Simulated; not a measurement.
Step 2 of the relaxation of Zn vacancy in wurtzite ZnO, charge −1: positions (Å) and forces (eV/Å). Method: PBE, PAW (plane waves to 420 eV). 2×2×2 shifted k-points, spin-polarised from a moment of 1 μB. The relaxation began from the geometry relaxed at the charge before, with small random moves.

```
95
Lattice="9.8385 0.0000 0.0000 0.0000 11.3605 0.0000 0.0000 0.0000 10.5876" Properties=species:S:1:pos:R:3:forces:R:3 pbc="T T T"
Zn     0.0087     3.7689     2.6674   -0.0726   -0.1920   -0.1167
Zn     1.6184     0.9669     2.6418   -0.0770   -0.0925    0.0354
Zn     1.6347     4.6989     5.2587    0.0681    0.1245    0.1950
O      0.0066     1.8783     1.9063   -0.0752    0.1947    0.3257
O      0.0099     3.9851     4.5799   -0.0009   -0.1328   -0.1967
O      1.7795     0.8349     4.5662    0.1210    0.1569   -0.1079
O      1.6575     4.7317     1.9878    0.0000   -0.0251    0.0452
Zn    -0.0003     1.8927    10.4782    0.0469   -0.0277   -0.0823
Zn    -0.0043     3.7830     7.8739    0.1137   -0.1805    0.0904
Zn     1.6434     0.9580     7.8631   -0.3297   -0.1211    0.2128
Zn     1.6419     4.7298    10.5819   -0.0149    0.0135   -0.0788
O     -0.0163     1.8814     7.5598    0.2492    0.1906   -0.0401
O      0.0009     3.8208     9.9399    0.0269    0.0203   -0.0708
O      1.6699     0.9201     9.9443    0.0001    0.0626   -0.1084
O      1.6578     4.7611     7.2900   -0.0571   -0.2873   -0.0946
Zn     0.0040     7.5455     5.2838   -0.0331    0.0676    0.0239
Zn     0.0028     9.4647     2.6541   -0.0141   -0.0393   -0.1539
Zn     1.6431     6.6104     2.6573    0.0130    0.0443   -0.0180
Zn     1.6023    10.4304     5.2739    0.2405   -0.0430    0.0016
O      0.0037     7.5552     2.0055    0.0020    0.0346    0.0511
O      0.0126     9.4508     4.6420   -0.2613   -0.1377    0.1343
O      1.6632     6.6455     4.6568    0.0309   -0.0541   -0.0128
O      1.6385    10.3919     1.9853    0.0125    0.0610    0.0776
Zn    -0.0020     7.5680    10.5929    0.0596    0.0449   -0.0460
Zn     0.0042     9.4699     7.9257    0.0764   -0.0695    0.0663
Zn     1.6428     6.6159     7.9373    0.0106    0.1600    0.0165
Zn     1.6394    10.4138    10.5838    0.0011   -0.0411   -0.0778
O      0.0039     7.5672     7.2994   -0.0235   -0.0286   -0.0596
O      0.0020     9.4569     9.9330    0.0033   -0.0195    0.0242
O      1.6465     6.6339     9.9402   -0.0049   -0.0254    0.0798
O      1.6412    10.3918     7.2709    0.0753    0.0219    0.1405
Zn     3.2400     1.8721     5.2539   -0.1001    0.0386    0.2113
Zn     3.2774     3.7768     2.6481    0.0651    0.0359   -0.0362
Zn     4.9252     0.9574     2.6647    0.0379   -0.0037   -0.1539
Zn     4.9274     4.7215     5.2954    0.0109    0.0230    0.0685
O      3.2903     1.8954     1.9876    0.0289    0.0117    0.0646
O      3.2978     3.7783     4.6593   -0.0171   -0.0005   -0.0653
O      4.9218     0.9645     4.6565   -0.0347   -0.0345    0.0046
O      4.9235     4.7358     2.0067   -0.0481   -0.0099    0.0454
Zn     3.2797     1.8841    10.5796   -0.0114   -0.0247   -0.0700
Zn     3.2754     3.7764     7.9330   -0.0245   -0.0090   -0.0548
Zn     4.9245     0.9494     7.9311   -0.0739   -0.0492    0.0301
Zn     4.9209     4.7219    10.5900    0.0244    0.0194   -0.0122
O      3.2757     1.8782     7.2996    0.2287    0.1980   -0.2529
O      3.2879     3.7833     9.9356   -0.0367    0.0014    0.0368
O      4.9236     0.9392     9.9347    0.0021    0.0314    0.0477
O      4.9240     4.7298     7.3090   -0.0381   -0.0582   -0.0801
Zn     3.2951     7.5758     5.3020   -0.0340   -0.0341    0.0453
Zn     3.2734     9.4808     2.6632    0.0014   -0.0506   -0.0461
Zn     4.9198     6.6321     2.6551    0.0455   -0.0172   -0.0483
Zn     4.9201    10.4413     5.2722   -0.0078   -0.1646    0.0668
O      3.2841     7.5720     2.0086   -0.0327    0.0450    0.0435
O      3.2969     9.4444     4.6582   -0.0162    0.1216    0.0204
O      4.9179     6.6121     4.6566    0.0520   -0.0001    0.0256
O      4.9221    10.4166     2.0080    0.0069    0.0223    0.0964
Zn     3.2835     7.5736    10.5971   -0.0120    0.0013   -0.0514
Zn     3.2863     9.4680     7.9382   -0.0731   -0.0008   -0.0480
Zn     4.9188     6.6101     7.9500    0.0055    0.0648    0.0125
Zn     4.9185    10.4177    10.5974    0.0201   -0.0252   -0.0759
O      3.2893     7.5669     7.3103    0.0042    0.0317   -0.0194
O      3.2891     9.4587     9.9397   -0.0099    0.0122    0.0444
O      4.9231     6.6210     9.9553   -0.0126   -0.0164    0.0188
O      4.9219    10.4115     7.2950   -0.0220    0.0579   -0.0938
Zn     6.5866     1.8850     5.2884    0.1945   -0.0436    0.0080
Zn     6.5631     3.7803     2.6472    0.0130    0.0131   -0.0327
Zn     8.2369     0.9711     2.6912    0.0912   -0.0262   -0.5544
Zn     8.2308     4.6774     5.2906   -0.1669    0.1982   -0.1061
O      6.5585     1.8998     1.9873    0.0120   -0.0517    0.1028
O      6.5523     3.7751     4.6531    0.0632    0.0720   -0.0035
O      8.0374     0.8241     4.5575   -0.2352    0.4484    0.3245
O      8.1862     4.7335     1.9831    0.0579   -0.0528    0.1028
Zn     6.5683     1.8858    10.5857   -0.0438    0.0069   -0.0437
Zn     6.5705     3.7736     7.9297   -0.0700    0.0533    0.0841
Zn     8.2199     0.9355     7.9137   -0.2149   -0.0290   -0.0644
Zn     8.2038     4.7306    10.5821   -0.0251   -0.0083   -0.0590
O      6.5374     1.9034     7.2960    0.1973   -0.2055   -0.0693
O      6.5563     3.7839     9.9362    0.0325    0.0107    0.0235
O      8.1705     0.9222     9.9423   -0.0120   -0.0122    0.0398
O      8.1806     4.7319     7.2823    0.0688    0.1530    0.1003
Zn     6.5556     7.5747     5.3024   -0.0257   -0.0549    0.0177
Zn     6.5776     9.4812     2.6623   -0.0233   -0.0372   -0.0296
Zn     8.2030     6.6077     2.6616   -0.0420    0.0363   -0.0337
Zn     8.2207    10.4630     5.2846    0.0043   -0.5095    0.1314
O      6.5616     7.5769     2.0117    0.0097   -0.0179    0.0073
O      6.5423     9.4426     4.6613    0.0550    0.1386    0.0320
O      8.1794     6.6453     4.6559    0.0366   -0.1505    0.0658
O      8.2083    10.3917     1.9845    0.0152    0.1207    0.0852
Zn     6.5619     7.5728    10.5924   -0.0161    0.0329    0.0197
Zn     6.5557     9.4684     7.9284   -0.0457   -0.0621    0.0978
Zn     8.2028     6.6245     7.9360   -0.0297   -0.0055   -0.0198
Zn     8.1977    10.4074    10.5815    0.0240   -0.0132   -0.0084
O      6.5502     7.5692     7.3114    0.0304   -0.0597   -0.0199
O      6.5520     9.4612     9.9425   -0.0262   -0.0173   -0.0074
O      8.1982     6.6341     9.9444   -0.0204   -0.0480   -0.0386
O      8.1962    10.3741     7.3045   -0.0242    0.2233   -0.1823
```

The cell's energy here lies 0.098 eV above the relaxed end, reached after 5 steps.
